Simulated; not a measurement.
Starting structure for SiH3 on the (100) surface of germanium (2x1 monohydride; a constructed slab, bottom: dihydride, held), one in a cell of 66 Å², started at the site 'top H'.

```
CELL_PARAMETERS angstrom
      8.14587     0.00000     0.00000
      0.00000     8.14587     0.00000
      0.00000     0.00000    31.50000
ATOMIC_POSITIONS crystal
  Ge 0.25000 0.00000 0.33494
  Ge 0.25000 0.50000 0.33494
  Ge 0.75000 0.00000 0.33494
  Ge 0.75000 0.50000 0.33494
  Ge 0.25000 0.25000 0.38065
  Ge 0.25000 0.75000 0.38065
  Ge 0.75000 0.25000 0.38065
  Ge 0.75000 0.75000 0.38065
  Ge 0.99766 0.25000 0.42594
  Ge 0.99766 0.75000 0.42594
  Ge 0.50234 0.25000 0.42594
  Ge 0.50234 0.75000 0.42594
  Ge 0.99549 0.00000 0.47137
  Ge 0.99549 0.50000 0.47137
  Ge 0.50451 0.00000 0.47137
  Ge 0.50451 0.50000 0.47137
  Ge 0.25000 0.00000 0.51391
  Ge 0.25000 0.50000 0.51391
  Ge 0.75000 0.00000 0.51985
  Ge 0.75000 0.50000 0.51985
  Ge 0.25000 0.25000 0.55779
  Ge 0.25000 0.75000 0.55779
  Ge 0.75000 0.25000 0.56676
  Ge 0.75000 0.75000 0.56676
  Ge 0.01514 0.25000 0.60813
  Ge 0.01514 0.75000 0.60813
  Ge 0.48486 0.25000 0.60813
  Ge 0.48486 0.75000 0.60813
  Ge 0.09494 0.00000 0.64820
  Ge 0.09494 0.50000 0.64820
  Ge 0.40506 0.00000 0.64820
  Ge 0.40506 0.50000 0.64820
  H  0.39806 0.00000 0.30303
  H  0.39806 0.50000 0.30303
  H  0.10194 0.00000 0.30303
  H  0.10194 0.50000 0.30303
  H  0.89806 0.00000 0.30303
  H  0.89806 0.50000 0.30303
  H  0.60194 0.00000 0.30303
  H  0.60194 0.50000 0.30303
  H  0.03055 0.00000 0.69469
  H  0.03055 0.50000 0.69469
  H  0.46945 0.00000 0.69469
  H  0.46945 0.50000 0.69469
  Si 0.03055 0.00000 0.74040
  H  0.20242 0.00000 0.75628
  H  0.94462 0.14884 0.75628
  H  0.94462 0.85116 0.75628
```

Calculation: PBE (plane waves to 420 eV, PAW).

Slab: 48 atoms, 12.3 Å thick at the start with caps and adatoms under the adsorbate (thin: gaps and levels are the slab's own); k 3x3x1, smearing 0.01 eV, dipole-corrected; 24 atoms held, the rest relaxed; held to the start's symmetry, so lower structures may exist; spin-polarised, no spin-orbit, no U, no dispersion correction. Held atoms (counted from 1): 1, 2, 3, 4, 5, 6, 7, 8, 9, 10, 11, 12, 13, 14, 15, 16, 33, 34, 35, 36, 37, 38, 39, 40.

**Question.** Which atoms move most when this structure relaxes, how far, and what energy is gained?

**Answer.** the energy falls by 1.14 eV; the adsorbate took H from the surface and left as H4Si. The run ends with a moment of 1.0 μB a cell, a value that depends on the mesh. At the end no host atom lies within bonding distance. In PBE it is, or lies within 0.03 eV of, the lowest of the starts that converged. Moves over a fifth of the largest (Å, atoms counted from 1):

```tsv
atom	Δx	Δy	Δz
H46	-0.40	0.00	1.84
Si45	-0.40	0.00	1.82
H47	-0.41	0.01	1.81
H48	-0.41	-0.01	1.81
H41	-0.38	0.00	1.77
```

Path of the relaxation:

```tsv
step	E − E_final (eV)	largest force component (eV/Å)
1	1.144	3.283
3	0.305	0.612
4	0.193	0.528
6	0.074	0.203
7	0.037	0.109
9	0.008	0.059
10	0.003	0.035
12	0.000	0.023
```
